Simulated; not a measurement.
Electronic density of states of amorphous IGZO (In9Ga9Zn9O36), density 5.90 g/cm³, on a 2×2×2 Γ-centred mesh with a Gaussian width of 0.1 eV; energies count from the Fermi level, whose place inside the gap is arbitrary. Cell and mesh are small, so fine structure isn't converged. The numbers are results of PBE, scalar-relativistic without spin-orbit coupling (plane waves to 420 eV, PAW), not measurements. Sampling: a 2×2×2 Γ-centred mesh; Fermi-Dirac width 0.02 eV; no spin polarisation.

The cell was made by melting and quenching with the CHGNet potential and then relaxed with DFT. O atoms were pushed apart under 1.9 Å during the dynamics, to hinder bonds among them. The hot cell started wider than the set density and was brought back towards it in steps. It is the lowest in DFT energy of 4 quenches. It is a model cell: composition and starting density were chosen by hand, and all elements were melted together. No dispersion term was used. Its density started from a set value of 5.90 and ended at 5.90 g/cm³. Cooling (nominally 320 K/ps over its main leg) ran many orders faster than in experiment, which tends to leave more defects and strain. One small periodic cell is one sample of the glass; other quenches scatter about these values. The volume was held where the preparation left it, at a PBE pressure of 2.4 GPa. Stress components on the final sampling reach 3.5 GPa.

(E - EF (eV), states/(eV atom)): (-12.00, 0.12); (-11.90, 0.01); (-11.80, 0.00); (-11.70, 0.00); (-11.60, 0.00); (-11.50, 0.00); (-11.40, 0.00); (-11.30, 0.00); (-11.20, 0.00); (-11.10, 0.00); (-11.00, 0.00); (-10.90, 0.00); (-10.80, 0.00); (-10.70, 0.00); (-10.60, 0.00); (-10.50, 0.00); (-10.40, 0.00); (-10.30, 0.00); (-10.20, 0.00); (-10.10, 0.00); (-10.00, 0.00); (-9.90, 0.00); (-9.80, 0.00); (-9.70, 0.00); (-9.60, 0.00); (-9.50, 0.00); (-9.40, 0.00); (-9.30, 0.00); (-9.20, 0.00); (-9.10, 0.00); (-9.00, 0.00); (-8.90, 0.00); (-8.80, 0.00); (-8.70, 0.00); (-8.60, 0.00); (-8.50, 0.00); (-8.40, 0.00); (-8.30, 0.00); (-8.20, 0.00); (-8.10, 0.00); (-8.00, 0.00); (-7.90, 0.00); (-7.80, 0.00); (-7.70, 0.00); (-7.60, 0.00); (-7.50, 0.00); (-7.40, 0.00); (-7.30, 0.00); (-7.20, 0.00); (-7.10, 0.03); (-7.00, 0.14); (-6.90, 0.14); (-6.80, 0.16); (-6.70, 0.35); (-6.60, 0.39); (-6.50, 0.39); (-6.40, 0.47); (-6.30, 0.58); (-6.20, 0.62); (-6.10, 0.67); (-6.00, 0.69); (-5.90, 0.81); (-5.80, 0.92); (-5.70, 0.99); (-5.60, 0.98); (-5.50, 0.99); (-5.40, 1.18); (-5.30, 1.39); (-5.20, 1.38); (-5.10, 1.31); (-5.00, 1.27); (-4.90, 1.15); (-4.80, 0.98); (-4.70, 0.75); (-4.60, 0.64); (-4.50, 0.66); (-4.40, 0.64); (-4.30, 0.65); (-4.20, 0.63); (-4.10, 0.60); (-4.00, 0.60); (-3.90, 0.59); (-3.80, 0.54); (-3.70, 0.51); (-3.60, 0.57); (-3.50, 0.64); (-3.40, 0.58); (-3.30, 0.58); (-3.20, 0.64); (-3.10, 0.63); (-3.00, 0.64); (-2.90, 0.66); (-2.80, 0.68); (-2.70, 0.66); (-2.60, 0.68); (-2.50, 0.68); (-2.40, 0.73); (-2.30, 0.78); (-2.20, 0.78); (-2.10, 0.75); (-2.00, 0.77); (-1.90, 0.84); (-1.80, 0.86); (-1.70, 0.89); (-1.60, 0.92); (-1.50, 0.90); (-1.40, 0.91); (-1.30, 1.01); (-1.20, 1.08); (-1.10, 1.04); (-1.00, 0.99); (-0.90, 0.83); (-0.80, 0.72); (-0.70, 0.61); (-0.60, 0.46); (-0.50, 0.21); (-0.40, 0.04); (-0.30, 0.00); (-0.20, 0.00); (-0.10, 0.00); (0.00, 0.00); (0.10, 0.00); (0.20, 0.00); (0.30, 0.00); (0.40, 0.01); (0.50, 0.02); (0.60, 0.01); (0.70, 0.00); (0.80, 0.00); (0.90, 0.00); (1.00, 0.00); (1.10, 0.00); (1.20, 0.00); (1.30, 0.00); (1.40, 0.00); (1.50, 0.00); (1.60, 0.03); (1.70, 0.06); (1.80, 0.06); (1.90, 0.04); (2.00, 0.03); (2.10, 0.01); (2.20, 0.02); (2.30, 0.06); (2.40, 0.08); (2.50, 0.09); (2.60, 0.07); (2.70, 0.07); (2.80, 0.09); (2.90, 0.07); (3.00, 0.05); (3.10, 0.04); (3.20, 0.05); (3.30, 0.07); (3.40, 0.08); (3.50, 0.11); (3.60, 0.14); (3.70, 0.17); (3.80, 0.19); (3.90, 0.22); (4.00, 0.17); (4.10, 0.19); (4.20, 0.25); (4.30, 0.22); (4.40, 0.22); (4.50, 0.25); (4.60, 0.26); (4.70, 0.22); (4.80, 0.24); (4.90, 0.32); (5.00, 0.31); (5.10, 0.31); (5.20, 0.34); (5.30, 0.30); (5.40, 0.31); (5.50, 0.32); (5.60, 0.30); (5.70, 0.33); (5.80, 0.33); (5.90, 0.28); (6.00, 0.29); (6.10, 0.34); (6.20, 0.36); (6.30, 0.33); (6.40, 0.28); (6.50, 0.26); (6.60, 0.31); (6.70, 0.29); (6.80, 0.30); (6.90, 0.31); (7.00, 0.29); (7.10, 0.31); (7.20, 0.32); (7.30, 0.29); (7.40, 0.27); (7.50, 0.30); (7.60, 0.38); (7.70, 0.34); (7.80, 0.34); (7.90, 0.37)

The gap on this mesh is 0.96 eV; the broadening fills part of it in the curve. The small peak at 0.50 eV is the bottom of the conduction band, sampled at Γ alone, and not a defect level in the gap. The empty stretch above it, from 0.70 to 1.50 eV, is an artefact of the coarse mesh: the band rises steeply from Γ, and a dense mesh would fill this range with a low, continuous tail.
